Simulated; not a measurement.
Results of r²SCAN (PAW) for CsCl-type TiCo.

Numerical settings: plane-wave cutoff 600 eV, 22×22×22 k mesh, Fermi–Dirac smearing of 0.031 eV, no spin polarisation, scalar-relativistic PAW data made under PBE.

Computed at the level's own relaxed cell.

```
CELL_PARAMETERS angstrom
      2.95076     0.00000     0.00000
      0.00000     2.95076     0.00000
      0.00000     0.00000     2.95076
ATOMIC_POSITIONS crystal
  Ti 0.00000 0.00000 0.00000
  Co 0.50000 0.50000 0.50000
```

Give the elastic tensor (Voigt notation, GPa, ions relaxed, in the Cartesian axes of the cell as printed).


```
  220.9   179.6   179.6     0.0     0.0     0.0
  179.6   220.9   179.6     0.0     0.0     0.0
  179.6   179.6   220.9     0.0     0.0     0.0
    0.0     0.0     0.0    60.5     0.0     0.0
    0.0     0.0     0.0     0.0    60.5     0.0
    0.0     0.0     0.0     0.0     0.0    60.5
```

Computed values are for the static lattice.

The program is a quantum-chemistry and plane-wave code.
